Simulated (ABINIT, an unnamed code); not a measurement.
An ABINIT input for a self-consistent single point of NbN (Fm-3m, 2 atoms in the cell) (DFT, PBE, plane waves, norm-conserving pseudopotentials (PseudoDojo nc-sr-05 PBE standard)):

```
# NbN, PseudoDojo nc-sr-05 PBE standard
pp_dirpath "./"
pseudos "Nb.upf, N.upf"
acell 5.7915047141 5.7915047141 5.7915047141
rprim
         0.0000000000    0.7071067812    0.7071067812
         0.7071067812    0.0000000000    0.7071067812
         0.7071067812    0.7071067812    0.0000000000
natom 2
ntypat 2
znucl 41 7
typat 1 2
xcart
         2.1670930000    2.1670930000    2.1670930000
         0.0000000000    0.0000000000    0.0000000000
      Angstrom
ecut 84 Ry
ixc 11
occopt 3
tsmear 0.1 eV
nband 14
kptopt 1
ngkpt 17 17 17
nshiftk 1
shiftk 0 0 0
nstep 50
toldfe 1.0e-09
prtwf 0
prtden 0
enunit 1
```

Question: Translate this input to the unnamed code.

Answer: This is the input that was run; spellings and numerical settings could be chosen otherwise.

Unnamed-code input:
```yaml
# NbN
crystal:
  lattice:
    - [0.00000000, 2.16709300, 2.16709300]
    - [2.16709300, 0.00000000, 2.16709300]
    - [2.16709300, 2.16709300, 0.00000000]
  atoms:
    - { symbol: Nb, position: [0.50000000, 0.50000000, 0.50000000] }
    - { symbol: N, position: [0.00000000, 0.00000000, 0.00000000] }
kpoints:
  mp_grid:
    grid: [17, 17, 17]
hamiltonian:
  xc: pbe
  pseudopotentials:
    paw: { folder: ./paw }
    kind: paw
scf:
  occupations:
    method: fermi_dirac
    width: 0.1
output:
  forces: true
  eigenvalues: true
  stress: true
```

Basis, cutoffs, solver keys and any potentials are the target program's own. This input uses DFT, PBE, plane waves, PAW files. Both were run: pressure 21.42 GPa in ABINIT and 20.76 in the unnamed code. The unnamed code's pressure is the one without its finite-basis correction.

On the unnamed code: the starting cell comes from a database of computed structures (which also holds hypothetical and non-ambient phases and stackings), without a prior relaxation at this level. Its lattice was rescaled by a random factor within 2.5 % of one. For this run, on top of that: lattice scaled by 0.98. Spin polarisation is off. With a pressure of about 21 GPa the cell is away from its equilibrium volume at this level.

On ABINIT: the starting cell comes from a database of computed structures (which also holds hypothetical and non-ambient phases and stackings), without a prior relaxation at this level. Its lattice was rescaled by a random factor within 2.5 % of one. For this run, on top of that: lattice scaled by 0.98. Spin polarisation is off. With a pressure of about 21 GPa the cell is away from its equilibrium volume at this level.
